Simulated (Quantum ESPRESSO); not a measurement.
Convergence series on BeO (P6_3mc, 12 atoms in the cell)

```xyz
12
Lattice="2.7753 0.0000 0.0000 -1.3877 2.4035 0.0000 0.0000 0.0000 13.6184" Properties=species:S:1:pos:R:3 pbc="T T T"
Be     0.0000     0.0000     0.0000
Be     0.0000     0.0000     6.8092
Be     1.3877     0.8012    11.3475
Be     0.0000     1.6023     4.5383
Be     1.3877     0.8012     2.2675
Be     0.0000     1.6023     9.0767
O      0.0000     0.0000    11.9106
O      0.0000     0.0000     5.1015
O      1.3877     0.8012     9.6398
O      0.0000     1.6023     2.8306
O      1.3877     0.8012     0.5652
O      0.0000     1.6023     7.3744
```

Computed with PBEsol, GBRV 1.5 ultrasoft (PBESOL) pseudopotentials (plane waves; Quantum ESPRESSO).

The starting cell was generated: these elements placed on a structure prototype, without a prior relaxation; it need not be a known phase or ordering of this composition. Its lattice was rescaled by a random factor within 2.5 % of one. In the base run, with a pressure of about -18 GPa the cell is away from its equilibrium volume at this level.

Held fixed: ecutwfc = 40 Ry; occupations = smearing; smearing = methfessel-paxton; degauss = 0.0036749 Ry; potentials = {Be: be_pbesol_v1.4.uspp.F.UPF, O: o_pbesol_v1.2.uspp.F.UPF}; K_POINTS = automatic 9 9 2 0 0 0; conv_thr = 1e-08 Ry.

ΔF is the free energy per atom less that of the last row (640 Ry).

```
ecutrho  ΔF (meV/atom)  pressure (GPa)  largest force (eV/Å)  gap on the mesh (eV)  iterations
-------  -------------  --------------  --------------------  --------------------  ----------
80 Ry           -853.4           38.85                 0.885                 6.488          11
120 Ry           -46.5           -7.09                 0.109                 6.684          15
160 Ry            0.06          -17.59                 0.063                 6.532          15
200 Ry            0.07          -17.68                 0.064                 6.528          15
240 Ry           -0.03          -17.69                 0.072                 6.528          15
320 Ry            0.00          -17.69                 0.066                 6.528          15
400 Ry            0.01          -17.68                 0.066                 6.528          15
480 Ry           -0.01          -17.68                 0.066                 6.528          15
640 Ry            0.00          -17.68                 0.066                 6.528          15
```

Gap on the mesh within 0.01 eV of the last row: from ecutrho = 160 Ry on; the one before it is off by 0.16 eV. The value it settles on is 6.528 eV at this level of theory and with the other settings as held.

Pressure within 0.2 GPa of the last row: from ecutrho = 160 Ry on; the one before it is off by 11 GPa. The value it settles on is -17.7 GPa at this level of theory and with the other settings as held.

Gaps are taken between levels on the mesh.
